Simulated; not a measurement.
A structure of (SiC)7/(GaN)7 wurtzite (11-20) superlattice on AlN (SiC held in this type, which need not be the stable form) off equilibrium:

```yaml
crystal:
  lattice:
    - [5.42176, 0.00000, 0.00000]
    - [0.00000, 5.01815, 0.00000]
    - [0.00000, 0.00000, 22.35082]
  atoms:
    - { symbol: Si, position: [0.00000, 0.00000, 0.00000] }
    - { symbol: C, position: [0.00000, 0.37600, 0.00000] }
    - { symbol: Si, position: [0.66667, 0.50000, 0.00000] }
    - { symbol: C, position: [0.66667, 0.87600, 0.00000] }
    - { symbol: Si, position: [0.50000, 0.00000, 0.06906] }
    - { symbol: C, position: [0.50000, 0.37600, 0.06906] }
    - { symbol: Si, position: [0.16667, 0.50000, 0.06906] }
    - { symbol: C, position: [0.16667, 0.87600, 0.06906] }
    - { symbol: Si, position: [0.00000, 0.00000, 0.13811] }
    - { symbol: C, position: [0.00000, 0.37600, 0.13811] }
    - { symbol: Si, position: [0.66667, 0.50000, 0.13811] }
    - { symbol: C, position: [0.66667, 0.87600, 0.13811] }
    - { symbol: Si, position: [0.50000, 0.00000, 0.20717] }
    - { symbol: C, position: [0.50000, 0.37600, 0.20717] }
    - { symbol: Si, position: [0.16667, 0.50000, 0.20717] }
    - { symbol: C, position: [0.16667, 0.87600, 0.20717] }
    - { symbol: Si, position: [0.00000, 0.00000, 0.27622] }
    - { symbol: C, position: [0.00000, 0.37600, 0.27622] }
    - { symbol: Si, position: [0.66667, 0.50000, 0.27622] }
    - { symbol: C, position: [0.66667, 0.87600, 0.27622] }
    - { symbol: Si, position: [0.50000, 0.00000, 0.34528] }
    - { symbol: C, position: [0.50000, 0.37600, 0.34528] }
    - { symbol: Si, position: [0.16667, 0.50000, 0.34528] }
    - { symbol: C, position: [0.16667, 0.87600, 0.34528] }
    - { symbol: Si, position: [0.00000, 0.00000, 0.41433] }
    - { symbol: C, position: [0.00000, 0.37600, 0.41433] }
    - { symbol: Si, position: [0.66667, 0.50000, 0.41433] }
    - { symbol: C, position: [0.66667, 0.87600, 0.41433] }
    - { symbol: Ga, position: [0.50000, 0.00000, 0.48576] }
    - { symbol: N, position: [0.50000, 0.37600, 0.48576] }
    - { symbol: Ga, position: [0.16667, 0.50000, 0.48576] }
    - { symbol: N, position: [0.16667, 0.87600, 0.48576] }
    - { symbol: Ga, position: [0.00000, 0.00000, 0.55956] }
    - { symbol: N, position: [0.00000, 0.37600, 0.55956] }
    - { symbol: Ga, position: [0.66667, 0.50000, 0.55956] }
    - { symbol: N, position: [0.66667, 0.87600, 0.55956] }
    - { symbol: Ga, position: [0.50000, 0.00000, 0.63336] }
    - { symbol: N, position: [0.50000, 0.37600, 0.63336] }
    - { symbol: Ga, position: [0.16667, 0.50000, 0.63336] }
    - { symbol: N, position: [0.16667, 0.87600, 0.63336] }
    - { symbol: Ga, position: [0.00000, 0.00000, 0.70717] }
    - { symbol: N, position: [0.00000, 0.37600, 0.70717] }
    - { symbol: Ga, position: [0.66667, 0.50000, 0.70717] }
    - { symbol: N, position: [0.66667, 0.87600, 0.70717] }
    - { symbol: Ga, position: [0.50000, 0.00000, 0.78097] }
    - { symbol: N, position: [0.50000, 0.37600, 0.78097] }
    - { symbol: Ga, position: [0.16667, 0.50000, 0.78097] }
    - { symbol: N, position: [0.16667, 0.87600, 0.78097] }
    - { symbol: Ga, position: [0.00000, 0.00000, 0.85477] }
    - { symbol: N, position: [0.00000, 0.37600, 0.85477] }
    - { symbol: Ga, position: [0.66667, 0.50000, 0.85477] }
    - { symbol: N, position: [0.66667, 0.87600, 0.85477] }
    - { symbol: Ga, position: [0.50000, 0.00000, 0.92857] }
    - { symbol: N, position: [0.50000, 0.37600, 0.92857] }
    - { symbol: Ga, position: [0.16667, 0.50000, 0.92857] }
    - { symbol: N, position: [0.16667, 0.87600, 0.92857] }
```

All values below come from PBE (plane waves to 420 eV, PAW). Spin–orbit coupling is left out. Its k-point mesh 5×5×1, Fermi–Dirac width 0.01 eV.

What forces act on the atoms (eV/Å, in the order given), and what is the pressure?


```csv
atom,Fx,Fy,Fz
Si1,-0.091,-0.220,-0.826
C2,-1.032,-0.706,0.744
Si3,0.091,-0.220,-0.826
C4,1.032,-0.706,0.744
Si5,0.074,-0.241,-0.184
C6,-0.316,0.055,-0.312
Si7,-0.074,-0.241,-0.184
C8,0.316,0.055,-0.312
Si9,-0.201,-0.062,-0.011
C10,-0.098,0.157,0.068
Si11,0.201,-0.062,-0.011
C12,0.098,0.157,0.068
Si13,-0.033,-0.182,0.000
C14,-0.154,0.126,0.000
Si15,0.033,-0.182,0.000
C16,0.154,0.126,0.000
Si17,-0.201,-0.062,0.011
C18,-0.098,0.157,-0.068
Si19,0.201,-0.062,0.011
C20,0.098,0.157,-0.068
Si21,0.074,-0.241,0.184
C22,-0.316,0.055,0.312
Si23,-0.074,-0.241,0.184
C24,0.316,0.055,0.312
Si25,-0.091,-0.220,0.826
C26,-1.032,-0.706,-0.744
Si27,0.091,-0.220,0.826
C28,1.032,-0.706,-0.744
Ga29,0.510,-0.542,0.499
N30,1.509,1.467,-1.026
Ga31,-0.510,-0.542,0.499
N32,-1.509,1.467,-1.026
Ga33,0.301,-0.502,0.139
N34,0.684,0.655,0.241
Ga35,-0.301,-0.502,0.139
N36,-0.684,0.655,0.241
Ga37,0.521,-0.642,0.001
N38,0.533,0.597,-0.062
Ga39,-0.521,-0.642,0.001
N40,-0.533,0.597,-0.062
Ga41,0.422,-0.576,0.000
N42,0.549,0.601,0.000
Ga43,-0.422,-0.576,0.000
N44,-0.549,0.601,0.000
Ga45,0.521,-0.642,-0.001
N46,0.533,0.597,0.062
Ga47,-0.521,-0.642,-0.001
N48,-0.533,0.597,0.062
Ga49,0.301,-0.502,-0.139
N50,0.684,0.655,-0.241
Ga51,-0.301,-0.502,-0.139
N52,-0.684,0.655,-0.241
Ga53,0.510,-0.542,-0.499
N54,1.509,1.467,1.026
Ga55,-0.510,-0.542,-0.499
N56,-1.509,1.467,1.026
```

Pressure: 4.90 GPa.
